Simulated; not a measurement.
Take GaN in the wurtzite structure (space group P6_3mc, No. 186; a = 3.183 Å, c = 5.185 Å) as the base.

Now apply this change: a hydrostatic pressure of 4.2 GPa.

Levels (PAW): PBEsol (420 eV, without spin-orbit coupling); r2SCAN (500 eV, without spin-orbit coupling); HSE06 (420 eV, without spin-orbit coupling).

One geometry, relaxed with PBEsol, under each level:

```json
[
 {"level": "PBEsol", "band gap": "2.01 eV", "lowest conduction level above the VBM at special points": "Γ 2.01 eV; A 4.34 eV; L 4.36 eV; K 4.99 eV", "electron mass": "0.17 mₑ along c, 0.18 mₑ across (at Γ)", "pressure": "42.0 kbar"},
 {"level": "r2SCAN", "band gap": "2.50 eV", "lowest conduction level above the VBM at special points": "Γ 2.50 eV; A 4.93 eV; L 4.97 eV; K 5.59 eV", "electron mass": "0.18 mₑ along c, 0.20 mₑ across (at Γ)", "pressure": "43.7 kbar"},
 {"level": "HSE06", "band gap": "[?]", "lowest conduction level above the VBM at special points": "[?]", "electron mass": "–", "pressure": "–"}
]
```

Give the withheld HSE06 results.


- HSE06, band gap: 3.35 eV
- HSE06, lowest conduction level above the VBM at special points: Γ 3.35 eV; A 5.84 eV; L 5.76 eV

Single points use the geometry relaxed with PBEsol. Their cutoffs differ, which shifts pressures a little. Load acts through the strain it causes; cell and atoms are relaxed under it. Effective masses come from finite differences of ±0.01 Å⁻¹. Whether these cells are dynamically stable was not tested. Wurtzite GaN turns to the denser rocksalt structure only at far higher pressure than this.
